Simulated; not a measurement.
Results of RPBE (PAW) for antifluorite Na₂O.

Numerical settings: plane-wave cutoff 520 eV, 10×10×10 k mesh, Fermi–Dirac smearing 0.01 eV, scalar-relativistic PAW data made under PBE.

The direct gap at Γ against volume; x = 100 ln(V/15.395 Å³). One gap is withheld.

```tsv
V (Å³/atom)	x	gap (eV)
14.471	-6.19	?
14.779	-4.08	1.979
15.087	-2.02	1.901
15.395	0.00	1.827
15.703	1.98	1.757
16.011	3.92	1.689
16.319	5.83	1.624
```

Task: Fit a straight line to the rows shown, give the volume deformation potential and predict the withheld gap.

Result: Means of the 6 rows: x̄ = 0.938, ȳ = 1.7962 eV. Σ(x − x̄)(y − ȳ) = -2.4591 and Σ(x − x̄)² = 68.720, so the slope is -0.0358 eV per unit of x, and dE_g/d ln V = -3.6 eV. At x = -6.19: 1.7962 + (-0.0358) × (-6.19 − (0.938)) = 2.051 eV. The run gives 2.060 eV, 0.009 eV above the line, as the curve bends the same way over all rows.
